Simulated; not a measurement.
Base system: PbTe in the rock salt structure (space group Fm-3m, No. 225; a = 6.442 Å). Axes: x, y, z lie along the cube axes.

Level of theory: PBEsol, no spin-orbit coupling.

Strains are applied to the cell and any free atomic positions relax; under biaxial strain the out-of-plane vector relaxes too.

One change was made to it. Results:

```tsv
quantity	base	after
hole mass	0.38 mₑ along k, 0.073 mₑ across (at L)	0.28 mₑ along k, 0.065 mₑ across (at L)
band gap	0.65 eV	0.27 eV
pressure (mean of the normal stresses, compression positive)	0.01 GPa	0.90 GPa
```

Problem. Which change produced these results?
A. biaxial strain −0.42 %, plane normal [111], relaxed out of plane
B. biaxial strain −2.08 %, plane normal [111], relaxed out of plane
C. biaxial strain −1.67 %, plane normal [111], relaxed out of plane

Solution. B, biaxial strain −2.08 %, plane normal [111], relaxed out of plane. For comparison, the band gap in the other runs: biaxial strain −1.67 %, plane normal [111], relaxed out of plane gives 0.35 eV; biaxial strain −0.42 %, plane normal [111], relaxed out of plane gives 0.58 eV.

Spin-orbit coupling, missing from the scalar runs, can matter with Pb and Te. Masses are band curvatures over ±0.01 Å⁻¹ around the edge. Along k means along the line from Γ to the band edge. No phonon test of stability was made. The zero or small gap of PbTe under biaxial strain −2.08 %, plane normal [111], relaxed out of plane can change with the level of theory.
